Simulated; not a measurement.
We consider L1₀ (CuAu-type) FePd, described by LDA (PAW).

Numerical settings: plane-wave cutoff 520 eV, 20×20×16 k mesh (along the axes of the cell as run), Fermi–Dirac smearing 0.05 eV, spin-polarised with parallel moments, scalar-relativistic PAW data made under PBE.

Response to compression and expansion (c/a stays at 1.394):

Shape and atoms are relaxed at each volume.

```json
[
 {"V (Å³/atom)": "12.239", "P (GPa)": "9.89", "moment (μB per cell of 2 atoms)": "3.12"},
 {"V (Å³/atom)": "12.494", "P (GPa)": "4.67", "moment (μB per cell of 2 atoms)": "3.15"},
 {"V (Å³/atom)": "12.749", "P (GPa)": "0.00", "moment (μB per cell of 2 atoms)": "3.17"},
 {"V (Å³/atom)": "13.004", "P (GPa)": "-4.16", "moment (μB per cell of 2 atoms)": "3.19"},
 {"V (Å³/atom)": "13.259", "P (GPa)": "-7.84", "moment (μB per cell of 2 atoms)": "3.21"}
]
```

Note: the bulk modulus comes from volumes at which shape and atoms were relaxed.

The program is an electronic-structure code.
